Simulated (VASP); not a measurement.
# BP: stress against strain

BP (zinc blende, F-43m, 11.552 Å³/atom and stress up to 0.01 GPa in the relaxed cell, cube axes along x, y and z) under an equal strain ε along x and y, with z held. PBEsol in VASP (plane waves, PAW), 600 eV, 12×12×12 Γ-centred mesh, Gaussian smearing 0.05 eV; ions are relaxed, or left where forces stay under 0.02 eV/Å, within the symmetry of each cell. Stress is positive for a compressed cell.

Here s stands for strain and y for stress xx.

```
strain (%)  stress xx (GPa)
----------  ---------------
-3.00                     ?
-1.50                  6.81
-1.00                  4.45
-0.50                  2.18
0.00                   0.00
0.50                  -2.09
1.00                  -4.10
1.50                  -6.02
```

The 7 complete rows are fitted with a straight line, y against s. Means: s 0, y 0.176. About the means, the sum of products is -29.930 and the sum of squares of s is 7.0000; the slope is their ratio. Least squares gives y = 0.176 - 4.2757·s. Residuals (row less fit): 0.220, -0.002, -0.134, -0.176, -0.128, 0.000, 0.218; standard error 0.180 (degrees of freedom: 5). The slope gives the elastic constants C11 + C12 = 428 ± 7 GPa (± standard error of the fit, which holds the terms cut off).

Problem. Predict the withheld y at s = -3.00 from the fit, and compare with the calculation.

Solution. y = 0.176 - 4.2757 × (-3.0) = 13.003 GPa. The calculation gives 14.47 GPa, 1.467 GPa above the prediction (7.2 % of the range of y in the table). The row lies outside the fitted rows, so this is an extrapolation. From the scatter of the fitted rows alone, a prediction at this place has a standard error of 0.280 GPa, so the miss is 5.2 times that.

A polynomial of degree 2 through the 12 other runs of the series gives 14.41 there, so most of the miss is curvature that the fit leaves out. Rows are the converged runs of the series near zero and its far end, less any whose ions stayed unrelaxed beside relaxed ones; series whose fitted rows scatter by over a few per cent of the range, as at a crossing or softening among them, aren't shown in this form. Most that stay on the fit to the last digits aren't either.
